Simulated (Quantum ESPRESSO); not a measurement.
Band structure of Si3N4 (P1, 14 atoms in the cell).

```
CELL_PARAMETERS angstrom
      0.00000     3.94460     3.94460
      3.94460     0.00000     3.94460
      3.94460     3.94460     0.00000
ATOMIC_POSITIONS crystal
  Si 0.14047 0.11393 0.12311
  Si 0.61920 0.11689 0.12601
  Si 0.12622 0.62456 0.12501
  Si 0.11715 0.12759 0.63209
  Si 0.75152 0.75037 0.75179
  Si 0.50032 0.50956 0.49088
  N  0.36619 0.34839 0.36935
  N  0.92009 0.36229 0.35647
  N  0.36497 0.91379 0.35750
  N  0.37391 0.38069 0.88926
  N  0.87626 0.89325 0.90336
  N  0.31558 0.89800 0.88656
  N  0.89456 0.31460 0.89079
  N  0.88355 0.89609 0.34781
```

Level of theory: PBEsol, GBRV 1.5 ultrasoft (PBESOL) pseudopotentials (plane waves; Quantum ESPRESSO).

Settings: ecutwfc = 40 Ry; ecutrho = 200 Ry; occupations = smearing; smearing = fermi-dirac; degauss = 0.0073499 Ry; potentials = {Si: si_pbesol_v1.uspp.F.UPF, N: n_pbesol_v1.2.uspp.F.UPF}; K_POINTS = automatic 6 6 6 0 0 0; nbnd = 38; conv_thr = 1e-10 Ry.

The starting cell was generated: these elements placed on a structure prototype, without a prior relaxation; it need not be a known phase or ordering of this composition. Its atoms were displaced at random from the sites of space group no. 227.

### Question
Predict the gap along the standard path and the places of the band edges.

### Answer
The gap along the path is 2.62 eV, direct at Γ to within 0.01 eV.

Levels in eV from the top of the valence band on the SCF mesh, bands 29 to 36:
| point | 29 | 30 | 31 | 32 | 33 | 34 | 35 | 36 |
|---|---|---|---|---|---|---|---|---|
| Γ | -0.54 | -0.45 | -0.18 | 0.00 | 2.62 | 2.83 | 3.02 | 3.31 |
| X | -1.23 | -1.10 | -0.83 | -0.56 | 4.85 | 5.65 | 5.70 | 6.05 |
| W | -1.46 | -1.31 | -1.04 | -0.79 | 5.07 | 5.42 | 5.73 | 6.09 |
| K | -1.75 | -1.27 | -1.12 | -0.31 | 4.67 | 5.27 | 5.69 | 6.12 |
| L | -0.90 | -0.78 | -0.73 | -0.28 | 3.75 | 4.57 | 4.88 | 5.42 |
| U | -1.67 | -1.39 | -1.06 | -0.58 | 5.07 | 5.32 | 5.65 | 5.95 |
